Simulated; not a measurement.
Consider the following.

```
CELL_PARAMETERS angstrom
      2.90094     0.02119     0.00891
     -1.43212     2.56624     0.00984
      0.00868     0.01608     2.85320
ATOMIC_POSITIONS crystal
  W  0.00007 0.99862 0.00010
  C  0.66660 0.33471 0.49990
```

No spin polarisation.

Level of theory: PBE/PAW, without spin-orbit coupling, earlier PAW set. Γ-centred 23×23×20 mesh, Fermi–Dirac width 0.1 eV.

### Question
What is the computed stress (xx, yy, zz, yz, xz, xy; compression positive)?

### Answer
(1.1, -10.8, -3.9, -3.1, -1.7, -3.1) GPa.

### Question
What is the computed space group?

### Answer
P1 (No. 1).

The cells carry an imposed strain or load. No phonon test of stability was made. The final runs are not spin-polarised. The cell was made from WC (space group P-6m2, No. 187) by this change: strain tensor (xx, yy, zz, yz, xz, xy) = (−0.74, +1.81, +0.24, +0.57, +0.31, +0.73) %.
